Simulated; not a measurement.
K₂S (Fm-3m): ε∞ = 3.238, static ε₀ = 5.782, effective LO energy 30.1 meV, hole mass 12.0 mₑ (band masses from PBEsol, rigid bands in cell and atoms relaxed with PBEsol; dielectric constants and zone-centre modes from LDA on its own relaxed cell).

Problem. Work out the Fröhlich coupling α = (1/ε∞ − 1/ε₀) √(m Ry/ħω_LO) and what it means for transport at 300 K.

Solution. 1/ε∞ − 1/ε₀ = 0.136 and √(m × 13.606 eV/ħω) = 73.6, so α = 10.00; in weak coupling the polaron mass is about m(1 + α/6). No mobility is given: strong coupling, small polarons and hopping likely.

Model: isotropic Fröhlich coupling of one parabolic band to one effective longitudinal optical (LO) phonon, from the dielectric constants and phonon modes at the zone centre, chosen so that α equals the sum over the polar modes. Acoustic, nonpolar, intervalley and impurity scattering are left out, and they lower the mobility further; with several valleys or bands the averaged mass is a rough stand-in. Semilocal functionals tend to overestimate ε∞, which makes α low and the mobility high.

Formula and space group known from diffraction (Crystallography Open Database), not checked to be the room-temperature form: K2S (Fm-3m).
